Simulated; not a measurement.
The parent structure is HgSe in the zinc blende structure (space group F-43m, No. 216; a = 6.183 Å).

All numbers come from Kohn–Sham DFT with the r2SCAN functional, run with PAW and 500 eV plane waves, without spin-orbit coupling.

One change was made to it. Results:

```json
[
 {"quantity": "band gap", "base": "zero", "after": "zero"},
 {"quantity": "density", "base": "7.85 g/cm³", "after": "8.95 g/cm³"}
]
```

Task: Which change produced these results?
A. pressure 9 GPa
B. pressure 2.1 GPa
C. pressure −1 GPa
D. pressure 22.5 GPa
E. pressure −2 GPa

Result: A, pressure 9 GPa. For comparison, the density in the other runs: pressure −1 GPa gives 7.69 g/cm³; pressure −2 GPa gives 7.51 g/cm³; pressure 22.5 GPa gives 10.04 g/cm³; pressure 2.1 GPa gives 8.16 g/cm³.

A case with no gap was solved on a k-mesh chosen for an insulator, which is coarse for it. Spin-orbit coupling, missing from the scalar runs, can matter with Hg. Load acts through the strain it causes; cell and atoms are relaxed under it. Stability against distortions was not tested. Tetrahedral semiconductors of this kind turn to denser phases somewhere between about 1 and 50 GPa; those were not computed, so compressed cells here can lie past the real transition. All final runs are without spin polarisation. A zero or small gap of HgSe can be the functional's error rather than a property of the material.
